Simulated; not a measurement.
The parent structure is Si in the diamond structure (space group Fd-3m, No. 227; a = 5.4338 Å). Axes: x, y, z lie along the cube axes.

Method: DFT with PBEsol, PAW potentials and a 420 eV plane-wave cutoff, spin-orbit coupling left out.

Base values:

| Property | Result |
|---|---|
| Volume per atom | 20.05 Å³ |

The change: compressive biaxial strain of 1.00 % in the plane normal to [001], as in epitaxy on a mismatched substrate; the out-of-plane cell vector and the atoms relax.

### Question
How does this affect the in-plane stress?

### Answer
The mean in-plane stress (compression positive) comes out as +1.7 GPa.

### Question
Estimate the effect on the volume per atom.

### Answer
The volume per atom falls by 0.24 Å³, from 20.05 Å³ to 19.81 Å³.

No phonon test of stability was made.
